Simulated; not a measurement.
Start of a relaxation of zinc blende HgSe, (111) cell, strained to CdTe (held in plane at the lattice of CdTe):

```xyz
6
Lattice="4.6810 0.0000 0.0000 -2.3405 4.0539 0.0000 0.0000 0.0000 10.4651" Properties=species:S:1:pos:R:3 pbc="T T T"
Hg     0.0000     0.0000     0.0000
Se     0.0000     0.0000     2.6163
Hg     0.0000     2.7026     3.4884
Se     0.0000     2.7026     6.1046
Hg     2.3405     1.3513     6.9767
Se     2.3405     1.3513     9.5930
```

Calculation: PBE (plane waves to 420 eV, PAW). No spin–orbit coupling. Its k-point mesh 9×9×3, Fermi–Dirac width 0.01 eV.

Held fixed: cell quantities a, b, angles; free forces relaxed under 0.01 eV/Å.

**Question.** What does it relax into, and how much energy is released?

**Answer.** The energy falls by 0.043 eV, and the end has space group R3m, which the start had and the run cannot lower.

```xyz
6
Lattice="4.6810 0.0000 0.0000 -2.3405 4.0539 0.0000 0.0000 0.0000 10.4038" Properties=species:S:1:pos:R:3 pbc="T T T"
Hg     0.0000     0.0000    -0.0533
Se     0.0000     0.0000     2.6542
Hg     0.0000     2.7026     3.4147
Se     0.0000     2.7026     6.1222
Hg     2.3405     1.3513     6.8826
Se     2.3405     1.3513     9.5901
```
